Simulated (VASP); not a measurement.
# ZrC: transverse stress against strain

ZrC (rock salt, Fm-3m, 13.069 Å³/atom and stress up to 0.18 GPa in the relaxed cell, cube axes along x, y and z) under a strain ε along a cube axis (axis z), the other axes held. PBE in VASP (plane waves, PAW), 600 eV, 16×16×16 Γ-centred mesh, Methfessel-Paxton smearing 0.10 eV; ions are relaxed, or left where forces stay under 0.02 eV/Å, within the symmetry of each cell. Stress is positive for a compressed cell.

Here s stands for strain and y for stress xx.

```
strain (%)  stress xx (GPa)
----------  ---------------
-1.50                  1.48
-1.00                  0.92
-0.50                  0.37
0.00                  -0.18
0.50                  -0.71
1.00                  -1.23
1.50                  -1.74
3.00                      ?
```

Fit y of the 7 rows that show it with a straight line. Means: s 0, y -0.156. About the means, the sum of products is -7.5200 and the sum of squares of s is 7.0000; the slope is their ratio. Least squares gives y = -0.156 - 1.0743·s. Residuals (row less fit): 0.025, 0.002, -0.011, -0.024, -0.017, 0.000, 0.027; standard error 0.022 (degrees of freedom: 5). The slope gives the elastic constant C12 = about 110 GPa.

Problem. Predict the withheld y at s = 3.00 from the fit, and compare with the calculation.

Solution. y = -0.156 - 1.0743 × 3.0 = -3.379 GPa. The calculation gives -3.13 GPa, 0.249 GPa above the prediction (5.4 % of the range of y in the table). The row lies outside the fitted rows, so this is an extrapolation. From the scatter of the fitted rows alone, a prediction at this place has a standard error of 0.034 GPa, so the miss is 7.3 times that.

A polynomial of degree 2 through the 12 other runs of the series gives -3.18 there, so most of the miss is curvature that the fit leaves out. In a metal these values are sensitive to mesh and smearing; energies are taken to zero smearing, stresses follow the free energy. The runs aren't spin-polarised. Rows are the converged runs of the series near zero and its far end, less any whose ions stayed unrelaxed beside relaxed ones; series whose fitted rows scatter by over a few per cent of the range, as at a crossing or softening among them, aren't shown in this form. Most that stay on the fit to the last digits aren't either.
